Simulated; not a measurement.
Start of a relaxation of Ti(N,O) alloy cell Ti2NO (rock salt start), prepared with a machine-learned potential:

```yaml
crystal:
  lattice:
    - [0.00000, 4.27225, 4.27225]
    - [4.27225, 0.00000, 4.27225]
    - [4.27225, 4.27225, 0.00000]
  atoms:
    - { symbol: Ti, position: [0.99364, 0.99364, 0.01908] }
    - { symbol: Ti, position: [0.99364, 0.99364, 0.49364] }
    - { symbol: Ti, position: [0.98092, 0.50636, 0.00636] }
    - { symbol: Ti, position: [0.99364, 0.51908, 0.49364] }
    - { symbol: Ti, position: [0.50636, 0.98092, 0.00636] }
    - { symbol: Ti, position: [0.51908, 0.99364, 0.49364] }
    - { symbol: Ti, position: [0.50636, 0.50636, 0.00636] }
    - { symbol: Ti, position: [0.50636, 0.50636, 0.48092] }
    - { symbol: O, position: [0.25000, 0.25000, 0.25000] }
    - { symbol: O, position: [0.25000, 0.25000, 0.75000] }
    - { symbol: N, position: [0.25000, 0.75000, 0.25000] }
    - { symbol: O, position: [0.25000, 0.75000, 0.75000] }
    - { symbol: N, position: [0.75000, 0.25000, 0.25000] }
    - { symbol: O, position: [0.75000, 0.25000, 0.75000] }
    - { symbol: N, position: [0.75000, 0.75000, 0.25000] }
    - { symbol: N, position: [0.75000, 0.75000, 0.75000] }
```

The numbers are results of PBE (plane waves to 420 eV, PAW), not measurements. Scalar-relativistic, without spin–orbit coupling; the runs are not spin-polarised. Its k-point mesh 5×5×5, Fermi–Dirac width 0.05 eV.

Held fixed: nothing of the cell; free forces relaxed under 0.03 eV/Å.

**Question.** What does it relax into, and how much energy is released?

**Answer.** The energy falls by 0.174 eV, and the end has space group Fd-3m, which the start had and the run cannot lower.

```yaml
crystal:
  lattice:
    - [0.00000, 4.28494, 4.28494]
    - [4.28494, 0.00000, 4.28494]
    - [4.28494, 4.28494, 0.00000]
  atoms:
    - { symbol: Ti, position: [0.99050, 0.99050, 0.02851] }
    - { symbol: Ti, position: [0.99050, 0.99050, 0.49050] }
    - { symbol: Ti, position: [0.97149, 0.50950, 0.00950] }
    - { symbol: Ti, position: [0.99050, 0.52851, 0.49050] }
    - { symbol: Ti, position: [0.50950, 0.97149, 0.00950] }
    - { symbol: Ti, position: [0.52851, 0.99050, 0.49050] }
    - { symbol: Ti, position: [0.50950, 0.50950, 0.00950] }
    - { symbol: Ti, position: [0.50950, 0.50950, 0.47149] }
    - { symbol: O, position: [0.25000, 0.25000, 0.25000] }
    - { symbol: O, position: [0.25000, 0.25000, 0.75000] }
    - { symbol: N, position: [0.25000, 0.75000, 0.25000] }
    - { symbol: O, position: [0.25000, 0.75000, 0.75000] }
    - { symbol: N, position: [0.75000, 0.25000, 0.25000] }
    - { symbol: O, position: [0.75000, 0.25000, 0.75000] }
    - { symbol: N, position: [0.75000, 0.75000, 0.25000] }
    - { symbol: N, position: [0.75000, 0.75000, 0.75000] }
```
